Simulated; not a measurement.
Softest phonon (cm⁻¹; i marks imaginary) of zinc blende ZnS at the wave vectors of a 3×3×3 supercell: harmonic, and from the free-energy Hessian of the stochastic self-consistent harmonic approximation. Plane waves, PAW; each cell fixed at the static size of its functional, times the isotropic strain in length where given. Another polymorph of this substance is known too; which is more stable was not tested here. Melting and other phases are not modelled, and a real frequency shows local stability alone: a distorted phase can still lie lower.

```csv
run,V (Å³/atom),harmonic,300 K,600 K
LDA,18.58,66,64 ± 0.1,63 ± 0.1
PBEsol,19.21,(withheld),(withheld),61 ± 0.1
```

Fill in the missing entries.


- PBEsol, harmonic: 64
- PBEsol, 300 K: 62 ± 0.1
